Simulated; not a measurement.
Consider ZnS in the wurtzite structure (space group P6_3mc, No. 186; a = 3.8451 Å, c = 6.3057 Å).

The other end (x = 1) is CdS in the wurtzite structure (space group P6_3mc, No. 186): 26.04 Å³/atom, gap 1.11 eV.

Method: PBE, scalar-relativistic without spin-orbit coupling.

Now apply this change: Cd replaces 33.3 % of the Zn, ordered in a cell of 12 atoms (starting symmetry Cc) and fully relaxed.

Tabulated Pauling electronegativity and covalent radius: Zn 1.65, 1.22 Å; Cd 1.69, 1.44 Å.

Starting cell:

```
CELL_PARAMETERS angstrom
     -5.94776    -3.43394     0.00000
     -5.94776     3.43394     0.00000
     -3.96517     0.00000    -6.50256
ATOMIC_POSITIONS crystal
  Zn 0.99995 0.33328 0.00015
  Cd 0.66662 0.99995 0.00015
  Zn 0.33328 0.66662 0.00015
  Zn 0.83328 0.49995 0.50015
  Cd 0.49995 0.16662 0.50015
  Zn 0.16662 0.83328 0.50015
  S  0.87512 0.20845 0.37465
  S  0.54178 0.87512 0.37465
  S  0.20845 0.54178 0.37465
  S  0.70845 0.37512 0.87465
  S  0.37512 0.04178 0.87465
  S  0.04178 0.70845 0.87465
```

Question: Predict the new mixing energy and mean first-shell distances.

Answer: The mixing energy comes out as +10 meV/atom; the mean first-shell distances is Zn–S 2.369 Å (shortest bond in the end compound 2.357 Å), Cd–S 2.549 Å (shortest bond in the end compound 2.565 Å).

These are small ordered cells, not random alloys; other orderings at the same x differ. Whether these cells are dynamically stable was not tested.
